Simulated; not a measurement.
Cell and atoms of amorphous hafnium silicate (Si₂₄O₅₀Hf):

```
CELL_PARAMETERS angstrom
     10.33250     0.00000     0.00000
      0.00000    10.33250     0.00000
      0.00000     0.00000    10.33250
ATOMIC_POSITIONS crystal
  Si 0.97535 0.91804 0.53135
  Si 0.70048 0.35004 0.74384
  Si 0.50902 0.37870 0.30590
  Si 0.59535 0.08759 0.68299
  Si 0.69662 0.81899 0.55565
  Si 0.67265 0.99739 0.94764
  Si 0.05583 0.48989 0.29694
  Si 0.12679 0.95156 0.78430
  Si 0.33242 0.60328 0.95214
  Si 0.17856 0.72373 0.18553
  Si 0.33842 0.31581 0.94050
  Si 0.09665 0.24554 0.11268
  Si 0.58898 0.66630 0.31532
  Si 0.48954 0.15065 0.10053
  Si 0.76464 0.49230 0.98276
  Si 0.84402 0.59719 0.72063
  Si 0.23846 0.00923 0.21938
  Si 0.42311 0.31978 0.68105
  Si 0.95107 0.13012 0.89646
  Si 0.78012 0.46276 0.28008
  Si 0.25905 0.36814 0.46884
  Si 0.08000 0.16259 0.62883
  Si 0.23375 0.82892 0.42486
  Si 0.58070 0.72742 0.03521
  O  0.38181 0.45792 0.99366
  O  0.67272 0.84121 0.97492
  O  0.16757 0.88032 0.15357
  O  0.46855 0.17290 0.63279
  O  0.99201 0.61657 0.67241
  O  0.35609 0.42163 0.58002
  O  0.73592 0.61296 0.29660
  O  0.30858 0.30842 0.78734
  O  0.73394 0.35970 0.89953
  O  0.05733 0.01329 0.90944
  O  0.83283 0.86885 0.49098
  O  0.22630 0.64674 0.05945
  O  0.51636 0.28122 0.18297
  O  0.98832 0.07602 0.53007
  O  0.37374 0.05585 0.15202
  O  0.64331 0.58403 0.02129
  O  0.62685 0.95715 0.59783
  O  0.81282 0.05526 0.90422
  O  0.57492 0.02737 0.82749
  O  0.62111 0.06645 0.08050
  O  0.27400 0.72380 0.31269
  O  0.91614 0.44921 0.35874
  O  0.27740 0.97231 0.37033
  O  0.84951 0.58377 0.88185
  O  0.48998 0.53820 0.30882
  O  0.74267 0.71403 0.66918
  O  0.37163 0.31778 0.36655
  O  0.15694 0.26598 0.53793
  O  0.28142 0.77126 0.56148
  O  0.44576 0.71361 0.95475
  O  0.21341 0.83110 0.82526
  O  0.02088 0.87589 0.68246
  O  0.59651 0.75086 0.45071
  O  0.96655 0.22001 0.02539
  O  0.98702 0.20481 0.75597
  O  0.18893 0.06448 0.69254
  O  0.07389 0.84170 0.43568
  O  0.71045 0.20097 0.68796
  O  0.66674 0.37045 0.34672
  O  0.45273 0.21069 0.96029
  O  0.55358 0.75690 0.18990
  O  0.78854 0.45653 0.66713
  O  0.16770 0.48190 0.40976
  O  0.54980 0.39645 0.73227
  O  0.05288 0.63570 0.23370
  O  0.21127 0.26105 0.00942
  O  0.13150 0.12628 0.21117
  O  0.08970 0.38014 0.19038
  O  0.81520 0.44085 0.12477
  O  0.26772 0.58268 0.81070
  Hf 0.16845 0.69399 0.69709
```

Methods: PBE, scalar-relativistic without spin-orbit coupling; r2SCAN, scalar-relativistic without spin-orbit coupling; HSE06, scalar-relativistic without spin-orbit coupling. Neutral PBE cell, which sets geometry, pressure and energy: sampling: a 2×2×2 Γ-centred mesh; Fermi-Dirac width 0.02 eV; no spin polarisation. Exact exchange is cut at the faces of this 10 Å cell, which leaves hybrid gaps a finite-size error.

A CHGNet melt-quench gave the starting glass, which DFT then relaxed. O atoms were pushed apart under 1.9 Å during the dynamics, to hinder bonds among them. The hot cell started wider than the set density and was brought back towards it in steps. It is the lowest in DFT energy of 2 quenches. It is a model cell: composition and starting density were chosen by hand, and all elements were melted together. No dispersion term was used. Its density started from a set value of 2.44 and ended at 2.49 g/cm³. The quench (nominally 480 K/ps over its main leg) was far faster than any real one, so the model tends to hold more defects than a real film. One small periodic cell is one sample of the glass; other quenches scatter about these values. The volume was free in the relaxation, at fixed shape.

Question: Give the pressure, the energy against reference phases and the spacing of the highest filled and lowest empty levels.

Answer: 
```yaml
Pressure on a 2×2×2 Γ-centred mesh: 0.04 GPa
Largest force and stress component on that mesh (the relaxation ran on the zone centre alone): 0.02 eV/Å and 2.0 GPa
Energy relative to alpha cristobalite + HfSiO4 (I4_1/amd) (lowest mix at this level among the phases computed, not always the ambient ones): 0.131 eV/atom
Level gap on a 2×2×2 Γ-centred mesh (PBE): 4.98 eV
Level gap at the zone centre (PBE): 5.03 eV
Level gap at the zone centre (r2SCAN): 5.71 eV
Level gap at the zone centre (HSE06): 6.85 eV
Distance between the nearest levels spread over more than a fifth of the atoms or a third of the atoms of their main element (six at least) (PBE, zone centre): 5.06 eV
```

Question: At PBE and the zone centre, how localised are the states just below and above the Fermi level (participation number: the atoms over which a state spreads)?

Answer: The highest filled state is spread over 14.9 atoms' worth, largest on O64, with weights by element (charge in smoothed Voronoi cells) O 0.96, Si 0.04, Hf 0.00. The lowest empty state is spread over 57.6 atoms' worth, largest on Hf75, with weights by element (charge in smoothed Voronoi cells) O 0.66, Si 0.29, Hf 0.05.

At PBE the highest filled state is only partly localised: it spreads over about a fifth of the atoms, as band-tail states of a glass can.

Neighbours within Si-Si 2.60 Å, Si-O 1.90 Å, Si-Hf 2.89 Å, O-O 1.58 Å, O-Hf 2.65 Å, Hf-Hf 3.34 Å count as bonded. Two cations that share two anions don't count as bonded, nor two that share one unless they lie closer than Si-Si 2.38 Å, Si-Hf 2.81 Å, Hf-Hf 3.25 Å.

Added carriers, by PBE, scalar-relativistic without spin-orbit coupling on the zone centre alone. Charged cells keep the cell fixed and stand in a uniform background, with no image correction, at a width of 0.01 eV; where the count is odd the moment is locked at 1 μB, unless the neutral cell bore moments. Each starts from the undistorted neutral geometry alone. PBE's self-interaction favours spread-out carriers, so it can miss traps that a hybrid finds.

Question: What happens at PBE when the cell takes an extra electron and the atoms relax?

Answer: Relaxation lowers the charged cell by 0.49 eV. The largest moves are O37 1.44 Å, O64 1.01 Å, O63 0.72 Å, O32 0.69 Å. The level that holds the added charge spreads over 3.6 atoms' worth, most on Si3 (weight 0.50): a localised (trapped) carrier, which neighbours of that atom can share. No bond crosses its cut-off with a change of over 0.15 Å (metal-metal contacts aside). Made neutral again at that geometry, the cell lies +1.97 eV from the neutral start.

Question: What happens at PBE when the cell takes a hole and the atoms relax?

Answer: Relaxation lowers the charged cell by 0.06 eV. The largest moves are O37 0.24 Å, O51 0.20 Å, O39 0.14 Å, O64 0.12 Å. The level that was emptied spreads over 8.2 atoms' worth, most on O30 (weight 0.20): a partly localised carrier. No bond crosses its cut-off with a change of over 0.15 Å (metal-metal contacts aside). Made neutral again at that geometry, the cell lies +0.28 eV from the neutral start.
